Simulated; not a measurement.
Functionals compared on the (0001) surface of wurtzite ZnO, Zn-terminated, Cl on every top atom (bottom of the slab: 2 H on 4 bottom sites), in the program (plane waves, PAW). The structure was relaxed with PBE; the other rows are single points on it. Cutoff 420 eV (500 eV for r2SCAN).

Slab: 46 atoms, 14.5 Å thick at the start with caps and adatoms; k 4x4x1, smearing 0.025 eV, dipole-corrected; 8 atoms held, the rest relaxed; start symmetry kept, larger cells not searched; no spin (no spin-polarised run to compare, though such a face may carry moments), no spin-orbit, no U. The slab shows no gap on its mesh. It is one candidate, not shown to be the stable structure of the face. These notes are the PBE run's.

```
functional  work function of the top face (eV)  rough cost of the single point
----------  ----------------------------------  ------------------------------
PBE                                       7.48                               –
r2SCAN                                       …    very roughly 10 core-minutes
```

Problem. Complete the blanks.

Solution. 
- r2SCAN, work function of the top face (eV): 7.84

The program is a first-principles code.
